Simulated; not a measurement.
## A computed series for BN: response to strain

The reference is BN in the wurtzite structure (space group P6_3mc, No. 186).

```
CELL_PARAMETERS angstrom
      2.55452     0.00000     0.00000
     -1.27726     2.21228     0.00000
      0.00000     0.00000     4.22456
ATOMIC_POSITIONS crystal
  B  0.33333 0.66667 0.00019
  B  0.66667 0.33333 0.50019
  N  0.33333 0.66667 0.37481
  N  0.66667 0.33333 0.87481
```

Cartesian axes are those of the cell as printed.

Strains are applied to the cell and any free atomic positions relax; under biaxial strain the out-of-plane vector relaxes too.

Calculations: PBE, no spin-orbit coupling.

Notes on the quantities. in-plane stress: mean in-plane stress (compression positive).

```json
[
 {"variant": "base", "electron mass": "0.31 mₑ along c, 0.51 mₑ across (at K)", "smallest direct gap": "8.23 eV", "volume per atom": "5.97 Å³", "in-plane stress": "–"},
 {"variant": "biaxial strain −3.00 %, plane normal [001], relaxed out of plane", "electron mass": "0.31 mₑ out of plane, 0.49 mₑ in plane (at K)", "smallest direct gap": "7.76 eV", "volume per atom": "5.64 Å³", "in-plane stress": "+36.1 GPa"},
 {"variant": "biaxial strain −2.40 %, plane normal [001], relaxed out of plane", "electron mass": "0.31 mₑ out of plane, 0.49 mₑ in plane (at K)", "smallest direct gap": "7.92 eV", "volume per atom": "5.70 Å³", "in-plane stress": "+28.0 GPa"},
 {"variant": "biaxial strain −1.80 %, plane normal [001], relaxed out of plane", "electron mass": "0.31 mₑ out of plane, 0.50 mₑ in plane (at K)", "smallest direct gap": "8.09 eV", "volume per atom": "5.77 Å³", "in-plane stress": "+20.5 GPa"},
 {"variant": "biaxial strain −1.20 %, plane normal [001], relaxed out of plane", "electron mass": "0.31 mₑ out of plane, 0.50 mₑ in plane (at K)", "smallest direct gap": "8.25 eV", "volume per atom": "5.83 Å³", "in-plane stress": "+13.3 GPa"},
 {"variant": "biaxial strain −0.60 %, plane normal [001], relaxed out of plane", "electron mass": "?", "smallest direct gap": "?", "volume per atom": "?", "in-plane stress": "?"}
]
```

Problem. Fill in the withheld entries from the trend.

Solution. 
- biaxial strain −0.60 %, plane normal [001], relaxed out of plane, electron mass: 0.31 mₑ out of plane, 0.51 mₑ in plane (at K)
- biaxial strain −0.60 %, plane normal [001], relaxed out of plane, smallest direct gap: 8.30 eV
- biaxial strain −0.60 %, plane normal [001], relaxed out of plane, volume per atom: 5.90 Å³
- biaxial strain −0.60 %, plane normal [001], relaxed out of plane, in-plane stress: +6.4 GPa

Effective masses come from finite differences of ±0.01 Å⁻¹. Stability against distortions was not tested.
